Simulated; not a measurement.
# Convergence series on TiSi₂ (Cmcm, 6 atoms in the cell)

```xyz
6
Lattice="1.8038 -7.1187 0.0000 1.8038 7.1187 0.0000 0.0000 0.0000 3.5497" Properties=species:S:1:pos:R:3 pbc="T T T"
Si     1.8038    -6.2502     0.8874
Si     1.8038     6.2502     2.6622
Si     1.8038     3.5593     0.8874
Si     1.8038    -3.5593     2.6622
Ti     1.8038    -1.4807     0.8874
Ti     1.8038     1.4807     2.6622
```

Method of the run: PBE, harder PAW files (source: dft) (plane waves).

The starting cell was generated: these elements placed on a structure prototype, without a prior relaxation; it need not be a known phase or ordering of this composition. Its lattice was rescaled by a random factor within 2.5 % of one. Spin polarisation is off. In the base run, with a pressure of about -6 GPa the cell is away from its equilibrium volume at this level. The program's pressure includes its estimate of the finite-basis (Pulay) stress.

Held fixed: basis.ecutwfc = 54.4 Ry; kpoints.mp_grid.shift = 0.5 0.5 0.5; hamiltonian.xc = pbe; hamiltonian.pseudopotentials = {kind: paw, source: dft}; scf.occupations.method = cold; scf.occupations.width = 0.0037 Ry.

ΔF is the free energy per atom less that of the last row (18 18 18).

```tsv
kpoints.mp_grid.grid	ΔF (meV/atom)	pressure (GPa)	largest force (eV/Å)	k-points	iterations
1 1 1	345.4	-6.17	1.658	1	10
2 2 2	-16.7	-5.23	0.688	2	8
3 3 3	3.9	-5.92	0.480	8	8
4 4 4	-1.39	-5.69	0.462	12	9
5 5 5	2.4	-5.97	0.485	27	8
6 6 6	1.64	-5.85	0.495	36	9
8 8 8	0.34	-5.90	0.519	80	9
9 9 9	-0.12	-5.89	0.514	125	9
10 10 10	0.02	-5.91	0.500	150	9
12 12 12	0.11	-5.90	0.493	252	9
15 15 15	-0.23	-5.90	0.507	512	9
18 18 18	0.00	-5.90	0.505	810	9
```

Left out of this page: 1 run of the series stopped by limits of time or memory.

Keys are those of the program.
